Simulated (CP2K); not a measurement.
Input and output of a self-consistent single point for the (001) slab of Hf (cut from a parent of space group no. 194; 2 atoms in the cell) (CP2K).

Computed with PBE, GPW, DZVP-MOLOPT-SR-GTH basis, GTH-PBE potentials (GTH_POTENTIALS) run with CP2K.

```xyz
2
Lattice="3.2060 0.0000 0.0000 -1.6030 2.7764 0.0000 0.0000 0.0000 16.5376" Properties=species:S:1:pos:R:3 pbc="T T T"
Hf     1.6030     0.9255     7.0000
Hf     0.0000     1.8510     9.5376
```

Reference input (self-consistent single point, DFT PBE, GPW, DZVP-MOLOPT-SR-GTH basis, GTH-PBE potentials (GTH_POTENTIALS)): CUTOFF = 500 Ry; REL_CUTOFF = 40 Ry; SMEAR/METHOD = FERMI_DIRAC; ELECTRONIC_TEMPERATURE = 1160.45 K; KPOINTS/SCHEME = MONKHORST-PACK 6 6 1; GAMMA_CENTERED = T; XC_FUNCTIONAL = PBE; Hf/BASIS_SET = DZVP-MOLOPT-SR-GTH-q12; Hf/POTENTIAL = GTH-PBE-q12; METHOD = GPW; EPS_DEFAULT = 1e-10; NGRIDS = 5. This run's input differs from it in these lines:

```diff
@@ -40,4 +40,3 @@
     &KPOINTS
-      SCHEME MONKHORST-PACK 6 6 1
-      GAMMA_CENTERED T
+      SCHEME MONKHORST-PACK 19 19 1
     &END KPOINTS
```

Log, with long lists cut:

```
 SCF WAVEFUNCTION OPTIMIZATION

  Step     Update method      Time    Convergence         Total energy    Change
     1 NoMix/Diag. 0.20E+00      -     2.08283356       -98.6596462679 -9.87E+01
     2 Broy./Diag. 0.20E+00      -     0.01120196       -99.1214655398 -4.62E-01
     3 Broy./Diag. 0.20E+00      -     0.05479248       -98.5843650768  5.37E-01
     4 Broy./Diag. 0.20E+00      -     0.00286451       -98.4594874047  1.25E-01
     5 Broy./Diag. 0.20E+00      -     0.00553504       -98.4342403471  2.52E-02
     6 Broy./Diag. 0.20E+00      -     0.00033128       -98.4099597167  2.43E-02
   [... 12 lines left out ...]
    19 Broy./Diag. 0.20E+00      -     0.00000258       -98.4064758177 -2.95E-05
    20 Broy./Diag. 0.20E+00      -     0.00000289       -98.4064491486  2.67E-05
    21 Broy./Diag. 0.20E+00      -     0.00000177       -98.4064277261  2.14E-05
    22 Broy./Diag. 0.20E+00      -     0.00000071       -98.4064231647  4.56E-06
  *** SCF run converged in    22 steps ***

  Overlap energy of the core charge distribution:               0.00000000000771
  Self energy of the core charge distribution:               -145.07732148370874
  Core Hamiltonian energy:                                     30.88151204154368
  Hartree energy:                                              27.84001490906115
  Exchange-correlation energy:                                -12.04541597151861
  Electronic entropic energy:                                  -0.00521266758336
  Fermi energy:                                                 0.00680048223499

  Total energy:                                               -98.40642316470608
  Total energy (extrapolated to T->0):                        -98.40381683091441

                     Mulliken Population Analysis

   [... lines left out ...]

 STRESS| Analytical stress tensor [bar]
 STRESS|                        x                   y                   z
 STRESS|      x       -1.91525752609E+04  -2.12552448773E+00   6.52135594113E-02
 STRESS|      y       -2.12552448773E+00  -1.91550150142E+04  -3.96804514440E-02
 STRESS|      z        6.52135594113E-02  -3.96804514440E-02  -3.17111096915E+04
 STRESS| 1/3 Trace                                            -2.33395666555E+04
```

The run converged in 22 iterations. Against the reference run the free energy drops by 20.2 meV/atom and the largest force goes from 1.116 to 1.153 eV/Å.

The starting cell has typed, rounded lattice constants, without a prior relaxation at this level. The slab is cut from that crystal, and its faces are unrelaxed. Its lattice was rescaled by up to half a per cent. Values carry the incompleteness of an atom-centred basis. Forces in this geometry exceed 1 eV/Å.

Cost on one core of a shared machine: roughly 50 s.
